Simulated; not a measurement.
Base system: SnO2 in the rutile structure (space group P4_2/mnm, No. 136; a = 4.7599 Å, c = 3.2008 Å). Axes: x, y, z lie along a, b, c of the conventional cell.

Level of theory: r2SCAN/PAW, spin-orbit coupling left out.

Strains are applied to the cell and any free atomic positions relax; under biaxial strain the out-of-plane vector relaxes too.

One change was made to it. Results:

The electron mass becomes 0.20 mₑ along c, 0.23 mₑ across (at Γ) (base: 0.19 mₑ along c, 0.22 mₑ across (at Γ)); the valence-band top at Γ (three highest levels, from the VBM) becomes 0.00, -0.72, -0.72 eV (base: 0.00, -0.77, -0.77 eV); the hole mass becomes 1.5 mₑ along c, 1.3 mₑ across (at Γ) (base: 1.7 mₑ along c, 1.3 mₑ across (at Γ)); the band gap grows by 0.30 eV (1.77 eV → 2.07 eV).

Name the change that was made.
A) uniaxial strain ε_xx = −1.11 %
B) uniaxial strain ε_zz = +0.79 %
C) biaxial strain −2.80 %, plane normal [001], relaxed out of plane

C, biaxial strain −2.80 %, plane normal [001], relaxed out of plane. For comparison, the band gap in the other runs: uniaxial strain ε_xx = −1.11 % gives 1.88 eV; uniaxial strain ε_zz = +0.79 % gives 1.65 eV.

Masses are band curvatures over ±0.01 Å⁻¹ around the edge. Stability against distortions was not tested. The base started in Pnnm and relaxed to P4_2/mnm at this level.
